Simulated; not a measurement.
Start of a relaxation of (Hf,Ti)O2 alloy cell Hf3Ti5O16 (monoclinic (baddeleyite) start), prepared with a machine-learned potential:

```yaml
crystal:
  lattice:
    - [9.99831, 0.09531, -1.22724]
    - [0.04997, 4.82077, 0.01944]
    - [0.29433, 0.02395, 5.45757]
  atoms:
    - { symbol: Ti, position: [0.12024, 0.49667, 0.68093] }
    - { symbol: Hf, position: [0.64218, 0.45899, 0.70950] }
    - { symbol: Ti, position: [0.37666, 0.50536, 0.32937] }
    - { symbol: Hf, position: [0.86193, 0.53133, 0.28256] }
    - { symbol: Hf, position: [0.35647, 0.96158, 0.79566] }
    - { symbol: Ti, position: [0.88310, 0.99130, 0.82085] }
    - { symbol: Ti, position: [0.13483, 0.03392, 0.19711] }
    - { symbol: Ti, position: [0.61764, 0.00194, 0.17513] }
    - { symbol: O, position: [0.03975, 0.23911, 0.87337] }
    - { symbol: O, position: [0.53285, 0.16871, 0.87475] }
    - { symbol: O, position: [0.45756, 0.75462, 0.12167] }
    - { symbol: O, position: [0.97038, 0.83163, 0.12722] }
    - { symbol: O, position: [0.46622, 0.67865, 0.62229] }
    - { symbol: O, position: [0.95632, 0.73173, 0.61675] }
    - { symbol: O, position: [0.04498, 0.31396, 0.36455] }
    - { symbol: O, position: [0.53972, 0.25755, 0.37723] }
    - { symbol: O, position: [0.19535, 0.75863, 0.90717] }
    - { symbol: O, position: [0.73561, 0.75099, 0.92792] }
    - { symbol: O, position: [0.29144, 0.23113, 0.11517] }
    - { symbol: O, position: [0.76760, 0.23916, 0.06685] }
    - { symbol: O, position: [0.27972, 0.29642, 0.60458] }
    - { symbol: O, position: [0.80347, 0.25391, 0.58420] }
    - { symbol: O, position: [0.22613, 0.77945, 0.42033] }
    - { symbol: O, position: [0.69985, 0.73328, 0.40485] }
```

These are PBE (plane waves to 420 eV, PAW) values and carry that method's errors. Spin–orbit coupling is left out; the runs are not spin-polarised. Its k-point mesh 2×4×4, Fermi–Dirac width 0.01 eV.

Held fixed: nothing of the cell; free forces relaxed under 0.03 eV/Å.

Question: What does it relax into, and how much energy is released?

Answer: The energy falls by 0.233 eV, and the end has space group P1.

```yaml
crystal:
  lattice:
    - [10.08522, 0.05128, -0.92015]
    - [0.02756, 4.72034, -0.00640]
    - [0.48570, -0.00984, 5.62846]
  atoms:
    - { symbol: Ti, position: [0.12260, 0.49471, 0.68663] }
    - { symbol: Hf, position: [0.62738, 0.49226, 0.67684] }
    - { symbol: Ti, position: [0.37153, 0.50758, 0.32302] }
    - { symbol: Hf, position: [0.87860, 0.50477, 0.31475] }
    - { symbol: Hf, position: [0.36839, 0.99546, 0.82401] }
    - { symbol: Ti, position: [0.87747, 0.99483, 0.82732] }
    - { symbol: Ti, position: [0.12752, 0.00511, 0.18399] }
    - { symbol: Ti, position: [0.62506, 0.00478, 0.17359] }
    - { symbol: O, position: [0.03790, 0.24509, 0.88527] }
    - { symbol: O, position: [0.54138, 0.20559, 0.89092] }
    - { symbol: O, position: [0.46039, 0.75304, 0.11804] }
    - { symbol: O, position: [0.96677, 0.80306, 0.11474] }
    - { symbol: O, position: [0.45576, 0.71162, 0.60407] }
    - { symbol: O, position: [0.96076, 0.73276, 0.62126] }
    - { symbol: O, position: [0.04911, 0.27389, 0.38448] }
    - { symbol: O, position: [0.53726, 0.25701, 0.37732] }
    - { symbol: O, position: [0.19924, 0.76792, 0.88575] }
    - { symbol: O, position: [0.72215, 0.77400, 0.88934] }
    - { symbol: O, position: [0.28852, 0.23024, 0.12436] }
    - { symbol: O, position: [0.78171, 0.21940, 0.10949] }
    - { symbol: O, position: [0.28303, 0.29414, 0.61473] }
    - { symbol: O, position: [0.79996, 0.25965, 0.61327] }
    - { symbol: O, position: [0.21273, 0.74104, 0.37692] }
    - { symbol: O, position: [0.70477, 0.73204, 0.37990] }
```
